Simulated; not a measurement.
Start of a relaxation of (GaAs)7/(ZnSe)7 zinc blende (110) superlattice on GaAs -2.0% (the substrate's cell is 0.1 % off cubic on its mesh, so the two in-plane strains differ):

```yaml
crystal:
  lattice:
    - [3.98289, 0.00000, 0.00000]
    - [0.00000, 5.62693, 0.00000]
    - [0.00000, 0.00000, 28.80541]
  atoms:
    - { symbol: Ga, position: [0.00000, 0.00000, 0.00000] }
    - { symbol: As, position: [0.50000, 0.25000, 0.00000] }
    - { symbol: Ga, position: [0.50000, 0.50000, 0.07153] }
    - { symbol: As, position: [0.00000, 0.75000, 0.07153] }
    - { symbol: Ga, position: [0.00000, 0.00000, 0.14307] }
    - { symbol: As, position: [0.50000, 0.25000, 0.14307] }
    - { symbol: Ga, position: [0.50000, 0.50000, 0.21460] }
    - { symbol: As, position: [0.00000, 0.75000, 0.21460] }
    - { symbol: Ga, position: [0.00000, 0.00000, 0.28613] }
    - { symbol: As, position: [0.50000, 0.25000, 0.28613] }
    - { symbol: Ga, position: [0.50000, 0.50000, 0.35766] }
    - { symbol: As, position: [0.00000, 0.75000, 0.35766] }
    - { symbol: Ga, position: [0.00000, 0.00000, 0.42920] }
    - { symbol: As, position: [0.50000, 0.25000, 0.42920] }
    - { symbol: Zn, position: [0.50000, 0.50000, 0.50063] }
    - { symbol: Se, position: [0.00000, 0.75000, 0.50063] }
    - { symbol: Zn, position: [0.00000, 0.00000, 0.57195] }
    - { symbol: Se, position: [0.50000, 0.25000, 0.57195] }
    - { symbol: Zn, position: [0.50000, 0.50000, 0.64327] }
    - { symbol: Se, position: [0.00000, 0.75000, 0.64327] }
    - { symbol: Zn, position: [0.00000, 0.00000, 0.71460] }
    - { symbol: Se, position: [0.50000, 0.25000, 0.71460] }
    - { symbol: Zn, position: [0.50000, 0.50000, 0.78592] }
    - { symbol: Se, position: [0.00000, 0.75000, 0.78592] }
    - { symbol: Zn, position: [0.00000, 0.00000, 0.85725] }
    - { symbol: Se, position: [0.50000, 0.25000, 0.85725] }
    - { symbol: Zn, position: [0.50000, 0.50000, 0.92857] }
    - { symbol: Se, position: [0.00000, 0.75000, 0.92857] }
```

Method: PBE (plane waves to 420 eV, PAW). Scalar-relativistic, without spin–orbit coupling. Its k-point mesh 8×6×1, Fermi–Dirac width 0.01 eV.

Held fixed: cell quantities a, b, angles; free forces relaxed under 0.02 eV/Å.

### Question
What does it relax into, and how much energy is released?

### Answer
The energy falls by 0.126 eV, and the end has space group Pmm2, which the start had and the run cannot lower.

```yaml
crystal:
  lattice:
    - [3.98289, 0.00000, 0.00000]
    - [0.00000, 5.62693, 0.00000]
    - [0.00000, 0.00000, 28.78764]
  atoms:
    - { symbol: Ga, position: [0.00000, 0.99754, 0.00276] }
    - { symbol: As, position: [0.50000, 0.24724, 0.99953] }
    - { symbol: Ga, position: [0.50000, 0.48234, 0.07172] }
    - { symbol: As, position: [0.00000, 0.73731, 0.07186] }
    - { symbol: Ga, position: [0.00000, 0.98466, 0.14319] }
    - { symbol: As, position: [0.50000, 0.23910, 0.14331] }
    - { symbol: Ga, position: [0.50000, 0.48440, 0.21460] }
    - { symbol: As, position: [0.00000, 0.73890, 0.21460] }
    - { symbol: Ga, position: [0.00000, 0.98466, 0.28601] }
    - { symbol: As, position: [0.50000, 0.23910, 0.28589] }
    - { symbol: Ga, position: [0.50000, 0.48234, 0.35748] }
    - { symbol: As, position: [0.00000, 0.73731, 0.35733] }
    - { symbol: Ga, position: [0.00000, 0.99754, 0.42643] }
    - { symbol: As, position: [0.50000, 0.24724, 0.42967] }
    - { symbol: Zn, position: [0.50000, 0.49816, 0.49863] }
    - { symbol: Se, position: [0.00000, 0.76014, 0.50057] }
    - { symbol: Zn, position: [0.00000, 0.01188, 0.57182] }
    - { symbol: Se, position: [0.50000, 0.26634, 0.57199] }
    - { symbol: Zn, position: [0.50000, 0.51025, 0.64332] }
    - { symbol: Se, position: [0.00000, 0.76564, 0.64308] }
    - { symbol: Zn, position: [0.00000, 0.01004, 0.71460] }
    - { symbol: Se, position: [0.50000, 0.26546, 0.71460] }
    - { symbol: Zn, position: [0.50000, 0.51025, 0.78588] }
    - { symbol: Se, position: [0.00000, 0.76564, 0.78611] }
    - { symbol: Zn, position: [0.00000, 0.01188, 0.85737] }
    - { symbol: Se, position: [0.50000, 0.26634, 0.85721] }
    - { symbol: Zn, position: [0.50000, 0.49816, 0.93057] }
    - { symbol: Se, position: [0.00000, 0.76014, 0.92863] }
```
